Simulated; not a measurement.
Start of a relaxation of (PbSe)5/(PbTe)11 rock salt (001) superlattice on PbTe:

```yaml
crystal:
  lattice:
    - [4.64529, 0.00000, 0.00000]
    - [0.00000, 4.64529, 0.00000]
    - [0.00000, 0.00000, 51.06011]
  atoms:
    - { symbol: Pb, position: [0.00000, 0.00000, 0.00000] }
    - { symbol: Se, position: [0.50000, 0.50000, 0.00000] }
    - { symbol: Pb, position: [0.50000, 0.50000, 0.05849] }
    - { symbol: Se, position: [0.00000, 0.00000, 0.05849] }
    - { symbol: Pb, position: [0.00000, 0.00000, 0.11698] }
    - { symbol: Se, position: [0.50000, 0.50000, 0.11698] }
    - { symbol: Pb, position: [0.50000, 0.50000, 0.17547] }
    - { symbol: Se, position: [0.00000, 0.00000, 0.17547] }
    - { symbol: Pb, position: [0.00000, 0.00000, 0.23396] }
    - { symbol: Se, position: [0.50000, 0.50000, 0.23396] }
    - { symbol: Pb, position: [0.50000, 0.50000, 0.29536] }
    - { symbol: Te, position: [0.00000, 0.00000, 0.29536] }
    - { symbol: Pb, position: [0.00000, 0.00000, 0.35969] }
    - { symbol: Te, position: [0.50000, 0.50000, 0.35969] }
    - { symbol: Pb, position: [0.50000, 0.50000, 0.42401] }
    - { symbol: Te, position: [0.00000, 0.00000, 0.42401] }
    - { symbol: Pb, position: [0.00000, 0.00000, 0.48833] }
    - { symbol: Te, position: [0.50000, 0.50000, 0.48833] }
    - { symbol: Pb, position: [0.50000, 0.50000, 0.55265] }
    - { symbol: Te, position: [0.00000, 0.00000, 0.55265] }
    - { symbol: Pb, position: [0.00000, 0.00000, 0.61698] }
    - { symbol: Te, position: [0.50000, 0.50000, 0.61698] }
    - { symbol: Pb, position: [0.50000, 0.50000, 0.68130] }
    - { symbol: Te, position: [0.00000, 0.00000, 0.68130] }
    - { symbol: Pb, position: [0.00000, 0.00000, 0.74562] }
    - { symbol: Te, position: [0.50000, 0.50000, 0.74562] }
    - { symbol: Pb, position: [0.50000, 0.50000, 0.80995] }
    - { symbol: Te, position: [0.00000, 0.00000, 0.80995] }
    - { symbol: Pb, position: [0.00000, 0.00000, 0.87427] }
    - { symbol: Te, position: [0.50000, 0.50000, 0.87427] }
    - { symbol: Pb, position: [0.50000, 0.50000, 0.93859] }
    - { symbol: Te, position: [0.00000, 0.00000, 0.93859] }
```

Method: PBE (plane waves to 420 eV, PAW). Scalar-relativistic, without spin–orbit coupling. Its k-point mesh 7×7×1, Fermi–Dirac width 0.01 eV.

Held fixed: cell quantities a, b, angles; free forces relaxed under 0.02 eV/Å.

Question: What does it relax into, and how much energy is released?

Answer: The energy falls by 0.120 eV, and the end has space group P4/mmm, which the start had and the run cannot lower.

```yaml
crystal:
  lattice:
    - [4.64529, 0.00000, 0.00000]
    - [0.00000, 4.64529, 0.00000]
    - [0.00000, 0.00000, 51.49208]
  atoms:
    - { symbol: Pb, position: [0.00000, 0.00000, 0.99838] }
    - { symbol: Se, position: [0.50000, 0.50000, 0.99739] }
    - { symbol: Pb, position: [0.50000, 0.50000, 0.05710] }
    - { symbol: Se, position: [0.00000, 0.00000, 0.05745] }
    - { symbol: Pb, position: [0.00000, 0.00000, 0.11698] }
    - { symbol: Se, position: [0.50000, 0.50000, 0.11698] }
    - { symbol: Pb, position: [0.50000, 0.50000, 0.17686] }
    - { symbol: Se, position: [0.00000, 0.00000, 0.17651] }
    - { symbol: Pb, position: [0.00000, 0.00000, 0.23558] }
    - { symbol: Se, position: [0.50000, 0.50000, 0.23657] }
    - { symbol: Pb, position: [0.50000, 0.50000, 0.29702] }
    - { symbol: Te, position: [0.00000, 0.00000, 0.29875] }
    - { symbol: Pb, position: [0.00000, 0.00000, 0.36226] }
    - { symbol: Te, position: [0.50000, 0.50000, 0.36148] }
    - { symbol: Pb, position: [0.50000, 0.50000, 0.42538] }
    - { symbol: Te, position: [0.00000, 0.00000, 0.42580] }
    - { symbol: Pb, position: [0.00000, 0.00000, 0.48951] }
    - { symbol: Te, position: [0.50000, 0.50000, 0.48933] }
    - { symbol: Pb, position: [0.50000, 0.50000, 0.55314] }
    - { symbol: Te, position: [0.00000, 0.00000, 0.55322] }
    - { symbol: Pb, position: [0.00000, 0.00000, 0.61698] }
    - { symbol: Te, position: [0.50000, 0.50000, 0.61698] }
    - { symbol: Pb, position: [0.50000, 0.50000, 0.68081] }
    - { symbol: Te, position: [0.00000, 0.00000, 0.68073] }
    - { symbol: Pb, position: [0.00000, 0.00000, 0.74444] }
    - { symbol: Te, position: [0.50000, 0.50000, 0.74462] }
    - { symbol: Pb, position: [0.50000, 0.50000, 0.80858] }
    - { symbol: Te, position: [0.00000, 0.00000, 0.80816] }
    - { symbol: Pb, position: [0.00000, 0.00000, 0.87169] }
    - { symbol: Te, position: [0.50000, 0.50000, 0.87247] }
    - { symbol: Pb, position: [0.50000, 0.50000, 0.93693] }
    - { symbol: Te, position: [0.00000, 0.00000, 0.93521] }
```
